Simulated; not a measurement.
For BeF2 (P3₁21, No. 152), PBE-D4 (plane waves, PAW) gives:

```
Property               Value
-------------------  -------
lattice parameter a  4.749 Å
lattice parameter c  5.205 Å
```

Task: What does Hartree–Fock (plane waves, PAW) give for the same quantities?

Result: 
- lattice constant a: 4.809 Å (rises by 1.3 %)
- lattice parameter c: 5.264 Å (increases by 1.1 %)

Changes are worked out from the printed values.

Unless a cell is named, each level is at its own relaxed cell (PBE-D4 11.30, Hartree–Fock 11.72 Å³/atom).

The program's density-functional and Hartree–Fock values are scalar-relativistic unless marked +SOC, with PAW data made under PBE.
